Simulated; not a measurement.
NiBr2 (R-3m, No. 166)

Method: PBE (plane waves, PAW).

Settings: plane-wave cutoff 520 eV, spin-polarised start, scalar-relativistic PAW data made under PBE.

Cell: relaxed at this level.

```
Property                Value
-------------------  --------
lattice parameter a   3.689 Å
c axis length        21.192 Å
```

Note: the magnetic order was assumed, not searched for or taken from measurement; for a layered or molecular solid the relaxed cell lies over 5 % above the published volume, where the minimum can be shallow; the cell comes from a level without a dispersion term, which matters for the spacing of layers, chains or molecules; the volume lies 15 % above that of the published cell.

Static lattice: no zero-point or thermal effects.

The result took very roughly 11 core-minutes.
